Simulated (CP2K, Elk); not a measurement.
An Elk input for a self-consistent single point of NbAu2 (P1, 3 atoms in the cell) (DFT, LDA (PW92), all-electron FP-LAPW, Elk's shipped species files, APW+lo basis with extra local orbitals):

```
tasks
  0

rgkmax
  8.0

gmaxvr
  14.0

nxlo
  2

lorbcnd
  .true.

rmtscf
  0.85

lmaxi
  3

swidth
  0.00499791

maxscl
  100

avec
    8.8372477264   -0.0000000456    0.0000000000
   -4.4186238237    7.6532810534    0.0000000000
    0.0000000000    0.0000000000    5.1837077325

atoms
  2
  'Nb.in'
  1
  0.0092880000  0.0165670000  -0.0088680000    0.0 0.0 0.0
  'Au.in'
  2
  0.6637940000  0.3210260000  0.4923040000    0.0 0.0 0.0
  0.3269180000  0.6624070000  0.5165640000    0.0 0.0 0.0

ngridk
  5 5 7
```

Q: Translate this input to CP2K.

A: This is the input that was run; spellings and numerical settings could be chosen otherwise.

```
&GLOBAL
  PROJECT run
  RUN_TYPE ENERGY_FORCE
  PRINT_LEVEL MEDIUM
&END GLOBAL
&FORCE_EVAL
  METHOD Quickstep
  STRESS_TENSOR ANALYTICAL
  &DFT
    BASIS_SET_FILE_NAME BASIS_MOLOPT
    POTENTIAL_FILE_NAME GTH_POTENTIALS
    &QS
      METHOD GPW
      EPS_DEFAULT 1E-10
    &END QS
    &MGRID
      CUTOFF 500
      REL_CUTOFF 50
      NGRIDS 5
    &END MGRID
    &SCF
      SCF_GUESS ATOMIC
      EPS_SCF 1E-7
      MAX_SCF 100
      ADDED_MOS 7
      &DIAGONALIZATION
        ALGORITHM STANDARD
      &END DIAGONALIZATION
      &MIXING
        METHOD BROYDEN_MIXING
        ALPHA 0.2
        NBUFFER 10
      &END MIXING
      &SMEAR ON
        METHOD FERMI_DIRAC
        ELECTRONIC_TEMPERATURE [K] 1578.21
      &END SMEAR
    &END SCF
    &KPOINTS
      SCHEME MONKHORST-PACK 5 5 7
    &END KPOINTS
    &XC
      &XC_FUNCTIONAL PADE
      &END XC_FUNCTIONAL
    &END XC
    &PRINT
      &MO
        EIGENVALUES T
        OCCUPATION_NUMBERS T
        NDIGITS 8
        FILENAME mo
        &EACH
          QS_SCF 0
        &END EACH
        ADD_LAST NUMERIC
      &END MO
      &MULLIKEN ON
      &END MULLIKEN
    &END PRINT
  &END DFT
  &SUBSYS
    &CELL
      A 4.67647000 0.00000000 0.00000000
      B -2.33823500 4.04994200 0.00000000
      C 0.00000000 0.00000000 2.74310000
      PERIODIC XYZ
    &END CELL
    &COORD
      SCALED
      Nb       0.00928800     0.01656700    -0.00886800
      Au       0.66379400     0.32102600     0.49230400
      Au       0.32691800     0.66240700     0.51656400
    &END COORD
    &KIND Nb
      BASIS_SET DZVP-MOLOPT-SR-GTH
      POTENTIAL GTH-PADE-q13
    &END KIND
    &KIND Au
      BASIS_SET DZVP-MOLOPT-SR-GTH
      POTENTIAL GTH-PADE-q11
    &END KIND
  &END SUBSYS
  &PRINT
    &FORCES ON
    &END FORCES
    &STRESS_TENSOR ON
    &END STRESS_TENSOR
  &END PRINT
&END FORCE_EVAL
```

Basis, cutoffs, solver keys and any potentials are the target program's own. This input uses DFT LDA (Pade form), GPW, DZVP-MOLOPT-SR-GTH basis, GTH-PADE potentials (GTH_POTENTIALS). LDA parametrisations can differ slightly between programs.

The starting cell comes from a database of computed structures (which also holds hypothetical and non-ambient phases and stackings), without a prior relaxation at this level. Its atoms were displaced at random from the sites of space group no. 191.
